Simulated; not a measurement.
# Ca2FeH6: response to strain

The reference is Ca2FeH6 (space group Fm-3m, No. 225; a = 6.929 Å; non-magnetic; a cell from a computed database, its experimental status unchecked). Axes: x, y, z lie along the cube axes.

Strains are applied to the cell and any free atomic positions relax; under biaxial strain the out-of-plane vector relaxes too.

Calculations: Kohn–Sham DFT with the PBEsol functional, run with PAW and 420 eV plane waves, without spin-orbit coupling.

Candidates:
(a) biaxial strain +2.60 %, plane normal [001], relaxed out of plane
(b) uniaxial strain ε_yy = +0.86 %
(c) strain tensor (xx, yy, zz, yz, xz, xy) = (+0.86, −0.10, −0.20, −0.24, −1.16, +0.78) %

Notes on the quantities. energy relative to the base: free energy F.

Question: Order them by energy relative to the base, lowest first.

Answer: (b) uniaxial strain ε_yy = +0.86 % (+0.3 meV/atom), (c) strain tensor (xx, yy, zz, yz, xz, xy) = (+0.86, −0.10, −0.20, −0.24, −1.16, +0.78) % (+1.2 meV/atom), (a) biaxial strain +2.60 %, plane normal [001], relaxed out of plane (+5.8 meV/atom)

Whether these cells are dynamically stable was not tested. Seeded moments were not kept for the base. All final runs are without spin polarisation.
